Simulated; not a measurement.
Input:

```
AlAs
1.0
    0.00000     2.74075     2.74075
    2.74075     0.00000     2.74075
    2.74075     2.74075     0.00000
Al As
1 1
Direct
  0.00000   0.00000   0.00000
  0.75000   0.75000   0.75000
```

Computed with r2SCAN with spin-orbit coupling, rigid bands (plane waves, PAW). Condition of this run: hydrostatic pressure 10 GPa (the target of the relaxation). How the cell was made: cell and atoms relaxed with r2SCAN, then loaded as said.

Question: Predict the electron conductivity mass (n e² τ/σ) at 300 K, by direction if it differs.

Answer: 0.31 mₑ.

Question: What conductivity effective mass do dilute holes have at 300 K?

Answer: 0.57 mₑ.

Question: And the band gap?

Answer: 1.54 eV at this level; semilocal functionals usually fall short of the measured gap.

Rigid bands, one relaxation time for all states, no polarons.
